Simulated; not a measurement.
A structure of (Ga,Bi)2O3 alloy cell BiGa15O24 (beta-gallia start) off equilibrium:

```yaml
crystal:
  lattice:
    - [4.88121, -1.56814, 5.78516]
    - [6.29859, 4.69875, 0.00112]
    - [-1.42084, 6.26775, 5.78411]
  atoms:
    - { symbol: Ga, position: [0.83969, 0.84231, 0.84257] }
    - { symbol: Bi, position: [0.10954, 0.58224, 0.59186] }
    - { symbol: Ga, position: [0.59762, 0.08992, 0.08382] }
    - { symbol: Ga, position: [0.35717, 0.33365, 0.32459] }
    - { symbol: Ga, position: [0.90038, 0.41135, 0.40807] }
    - { symbol: Ga, position: [0.14662, 0.16109, 0.16518] }
    - { symbol: Ga, position: [0.64044, 0.66429, 0.66556] }
    - { symbol: Ga, position: [0.39759, 0.91781, 0.91596] }
    - { symbol: Ga, position: [0.03314, 0.78617, 0.16564] }
    - { symbol: Ga, position: [0.28597, 0.53673, 0.92970] }
    - { symbol: Ga, position: [0.78010, 0.03616, 0.41884] }
    - { symbol: Ga, position: [0.54698, 0.27671, 0.66818] }
    - { symbol: Ga, position: [0.71458, 0.46694, 0.07752] }
    - { symbol: Ga, position: [0.95832, 0.20724, 0.83449] }
    - { symbol: Ga, position: [0.48193, 0.72331, 0.31893] }
    - { symbol: Ga, position: [0.22056, 0.98312, 0.57838] }
    - { symbol: O, position: [0.00409, 0.00506, 0.74260] }
    - { symbol: O, position: [0.27816, 0.78444, 0.48061] }
    - { symbol: O, position: [0.74406, 0.26298, 0.99212] }
    - { symbol: O, position: [0.50457, 0.51252, 0.24406] }
    - { symbol: O, position: [0.75616, 0.23775, 0.50387] }
    - { symbol: O, position: [0.00062, 0.98186, 0.26304] }
    - { symbol: O, position: [0.48162, 0.49511, 0.74946] }
    - { symbol: O, position: [0.25379, 0.74254, 0.01162] }
    - { symbol: O, position: [0.09226, 0.55550, 0.32622] }
    - { symbol: O, position: [0.34027, 0.31331, 0.09743] }
    - { symbol: O, position: [0.81120, 0.83207, 0.60715] }
    - { symbol: O, position: [0.58863, 0.06732, 0.84995] }
    - { symbol: O, position: [0.66000, 0.68406, 0.90359] }
    - { symbol: O, position: [0.88946, 0.42373, 0.65849] }
    - { symbol: O, position: [0.41462, 0.93925, 0.14482] }
    - { symbol: O, position: [0.16063, 0.19079, 0.39866] }
    - { symbol: O, position: [0.42292, 0.89376, 0.69325] }
    - { symbol: O, position: [0.68577, 0.64634, 0.43152] }
    - { symbol: O, position: [0.16955, 0.14637, 0.93579] }
    - { symbol: O, position: [0.92279, 0.38587, 0.18449] }
    - { symbol: O, position: [0.35537, 0.30770, 0.55782] }
    - { symbol: O, position: [0.57635, 0.10255, 0.31023] }
    - { symbol: O, position: [0.05647, 0.60760, 0.85716] }
    - { symbol: O, position: [0.82003, 0.86248, 0.06677] }
```

The numbers are results of PBE (plane waves to 420 eV, PAW), not measurements. Spin–orbit coupling is left out. Its k-point mesh 3×3×3, Fermi–Dirac width 0.01 eV.

Q: What forces act on the atoms (eV/Å, in the order given), and what is the pressure?

A: 
| atom | Fx | Fy | Fz |
|---|---|---|---|
| Ga1 | -0.061 | -0.098 | -0.044 |
| Bi2 | 0.191 | -0.017 | 0.136 |
| Ga3 | -0.049 | 0.001 | -0.071 |
| Ga4 | -0.118 | 0.068 | -0.021 |
| Ga5 | 0.044 | 0.015 | 0.073 |
| Ga6 | 0.036 | 0.047 | 0.088 |
| Ga7 | 0.085 | 0.011 | 0.032 |
| Ga8 | 0.013 | -0.108 | 0.086 |
| Ga9 | 0.075 | -0.011 | 0.131 |
| Ga10 | 0.122 | 0.015 | -0.036 |
| Ga11 | 0.146 | 0.045 | 0.042 |
| Ga12 | 0.128 | -0.037 | 0.044 |
| Ga13 | -0.078 | -0.047 | 0.029 |
| Ga14 | -0.056 | 0.050 | -0.101 |
| Ga15 | -0.101 | 0.103 | -0.017 |
| Ga16 | -0.094 | -0.111 | -0.004 |
| O17 | 0.054 | 0.017 | -0.025 |
| O18 | -0.020 | 0.002 | -0.053 |
| O19 | 0.037 | 0.030 | -0.030 |
| O20 | 0.029 | -0.021 | -0.026 |
| O21 | -0.002 | -0.008 | 0.029 |
| O22 | -0.029 | -0.010 | 0.020 |
| O23 | -0.124 | 0.029 | 0.009 |
| O24 | 0.019 | 0.012 | 0.023 |
| O25 | -0.091 | 0.054 | -0.050 |
| O26 | -0.075 | -0.045 | -0.009 |
| O27 | -0.109 | -0.054 | -0.050 |
| O28 | -0.086 | 0.029 | -0.009 |
| O29 | 0.070 | 0.060 | -0.026 |
| O30 | -0.006 | 0.019 | 0.032 |
| O31 | 0.111 | 0.014 | -0.059 |
| O32 | 0.105 | -0.058 | -0.036 |
| O33 | 0.029 | 0.007 | 0.047 |
| O34 | 0.078 | -0.048 | 0.038 |
| O35 | 0.093 | 0.021 | 0.028 |
| O36 | 0.046 | 0.017 | 0.025 |
| O37 | -0.101 | 0.166 | -0.077 |
| O38 | -0.090 | -0.074 | -0.065 |
| O39 | -0.103 | -0.127 | -0.045 |
| O40 | -0.119 | 0.043 | -0.059 |

Pressure: 0.01 GPa.
